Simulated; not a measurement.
Relaxed 32-atom cells of Zn(O,S) in the wurtzite type, of low symmetry and near-random order, with the end members in the same type and cell. The wurtzite type need not be the stable form of ZnS, so that mixing against the stable forms can cost more. Left out are ordered and sheared cells and those that changed their type; one cell stands for each fraction.

Method: PBE (plane waves to 420 eV, PAW). No spin–orbit coupling; PBE gaps are too small against experiment.

| cell | fraction of S | volume (Å³/atom) |
|---|---|---|
| ZnO | 0 | 12.33 |
| Zn8O7S | 0.1250 | 13.17 |
| Zn4O3S | 0.2500 | 14.04 |
| Zn8O5S3 | 0.3750 | 14.98 |
| Zn2OS | 0.5000 | 15.97 |
| Zn8O3S5 | 0.6250 | withheld |
| Zn8OS7 | 0.8750 | 19.05 |
| ZnS | 1 | 20.18 |

**Question.** Fit y = y0 + (y1 − y0) x − b x (1 − x), with y0 and y1 the end rows to the rows shown by least squares, with x the second column and y the third, and predict the withheld row.

**Answer.** The fit gives b = 1.24, with a root-mean-square miss of 0.013 on the rows shown. At x = 0.6250 it predicts 16.95; the run gives 17.18, a miss of -0.23. That is far beyond the scatter of the rows shown, so this cell lies off the smooth trend. With one cell for each fraction, the miss can come from this cell's own atomic arrangement and how it relaxed, and doesn't show that the volume of the random alloy departs from the fit here.
